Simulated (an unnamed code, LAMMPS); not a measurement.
Crystalline Si, 1000 atoms, one frame of classical dynamics at 1600 K, cell scaled from the potential's lattice parameter to the PBE one and held. Cell 27.35 × 27.35 × 27.35 Å, Si1000, 1000 atoms. Prepared with modified Tersoff potential of Kumagai et al. (Si.tersoff.mod) (LAMMPS): 30 ps at 1600 K at fixed volume, last frame. The 60 atoms nearest one atom, with forces from PBE, support functions at accuracy medium on the grid of 420 eV (unnamed code) on the whole cell:

| x (Å) | y | z | Fx (eV/Å) | Fy | Fz |
|---|---|---|---|---|---|
| 0.000 | 0.000 | 0.000 | 1.13 | -0.32 | 0.07 |
| -1.114 | -1.278 | 1.438 | -1.64 | -1.88 | 0.32 |
| -1.603 | 1.312 | -0.982 | 1.00 | -0.24 | -1.41 |
| 1.212 | 1.051 | 1.737 | -0.27 | 1.03 | -2.54 |
| 1.416 | -1.610 | -1.086 | -1.14 | 0.91 | -1.12 |
| 2.520 | 2.484 | 0.273 | 0.22 | 0.11 | 0.28 |
| 2.426 | -0.067 | -2.641 | -0.37 | -0.34 | 0.05 |
| -0.367 | 2.463 | -2.654 | 0.51 | 1.45 | 0.10 |
| -2.771 | -0.111 | -2.362 | -1.16 | -1.18 | -1.19 |
| 2.469 | -2.764 | 0.572 | 2.56 | 0.56 | -0.11 |
| -2.444 | -0.103 | 2.854 | -2.49 | 0.64 | 1.00 |
| -0.105 | 2.397 | 2.935 | -0.03 | 2.68 | 0.61 |
| -2.758 | 2.602 | 0.425 | -0.51 | 1.01 | 0.63 |
| -0.033 | -3.017 | -2.415 | -1.94 | 1.20 | 0.13 |
| -2.806 | -2.700 | 0.351 | -0.55 | 0.19 | 1.49 |
| 2.484 | -0.034 | 3.125 | 1.53 | -1.27 | 1.53 |
| -0.317 | -2.692 | 3.101 | 1.37 | -0.33 | 0.91 |
| 3.802 | 1.195 | -1.225 | 0.41 | 0.01 | 0.48 |
| 1.420 | 3.760 | -1.351 | -1.86 | -0.25 | -0.16 |
| 1.002 | 1.259 | -4.175 | -0.03 | -0.82 | 0.93 |
| -4.221 | -1.451 | -0.975 | -1.39 | 0.47 | -0.02 |
| -1.842 | -4.044 | -1.134 | 1.76 | -1.31 | -0.88 |
| -1.367 | 4.035 | 1.705 | -0.32 | -0.46 | 0.37 |
| 4.089 | -1.133 | 1.798 | -1.07 | -2.22 | 0.81 |
| 1.113 | -4.113 | 1.799 | -0.42 | -0.39 | 0.94 |
| -4.110 | 1.272 | 1.733 | -0.18 | -0.21 | 0.38 |
| -1.593 | -1.778 | -4.015 | 0.45 | 1.10 | 1.14 |
| -1.463 | 1.330 | 4.398 | -0.55 | -0.29 | 0.33 |
| 1.179 | -1.368 | 4.695 | -0.57 | -0.26 | -1.89 |
| -0.037 | 5.080 | 0.005 | -0.63 | 1.36 | -0.15 |
| -0.417 | -5.254 | 0.365 | 0.90 | -0.81 | -0.67 |
| 5.293 | 0.160 | 0.342 | 0.51 | 0.16 | -0.15 |
| -0.514 | -0.138 | -5.430 | 1.12 | -0.57 | 0.43 |
| 3.825 | -1.460 | -3.857 | -0.52 | -0.49 | -0.77 |
| 3.585 | 4.040 | 1.710 | 0.94 | -0.38 | 0.25 |
| -5.714 | 0.074 | 0.497 | 0.94 | -2.03 | -0.09 |
| -4.103 | 3.984 | -0.840 | -2.61 | -0.22 | 0.18 |
| 1.251 | -4.186 | -3.832 | 0.61 | -1.03 | -0.26 |
| -4.479 | 1.197 | -3.615 | 0.31 | 0.36 | -0.93 |
| -0.385 | -0.113 | 5.876 | 1.22 | 1.00 | 0.07 |
| 4.233 | -4.059 | -0.573 | -2.26 | -0.05 | -1.08 |
| -1.823 | 4.087 | -3.884 | 1.04 | -0.83 | -0.23 |
| 3.914 | 1.395 | 4.328 | 0.39 | 0.35 | 0.99 |
| 1.039 | 4.252 | 4.245 | -0.52 | -2.26 | 0.64 |
| -4.276 | -1.238 | 4.240 | 2.02 | -2.07 | -0.41 |
| -4.030 | -4.363 | 1.862 | -0.56 | 1.37 | -1.87 |
| 2.601 | -5.319 | -2.082 | 0.73 | -0.21 | -0.58 |
| 5.147 | -2.733 | -2.341 | 0.36 | -0.08 | 0.06 |
| 5.224 | 2.421 | -2.624 | 0.67 | 1.56 | 1.28 |
| -1.516 | -4.326 | 4.444 | 0.09 | -0.20 | 0.28 |
| -2.900 | 5.295 | -2.185 | 0.53 | 2.02 | -1.41 |
| 2.659 | 2.472 | -5.349 | -0.59 | 0.70 | -0.25 |
| 2.651 | 5.271 | -2.643 | -0.41 | 0.45 | 0.24 |
| 2.286 | -2.820 | -5.444 | 0.79 | 1.43 | 0.24 |
| 2.045 | 5.605 | 2.772 | 2.12 | 0.89 | -0.48 |
| 6.434 | -1.504 | -0.831 | 1.56 | 0.25 | -1.21 |
| -3.385 | 2.670 | -5.209 | 1.12 | -0.24 | 1.35 |
| 2.642 | -5.395 | 3.226 | -1.40 | -0.15 | 0.54 |
| 5.483 | 2.808 | 2.930 | -3.10 | 0.58 | 1.28 |
| 2.290 | 2.830 | 5.803 | 0.28 | -1.14 | -1.13 |
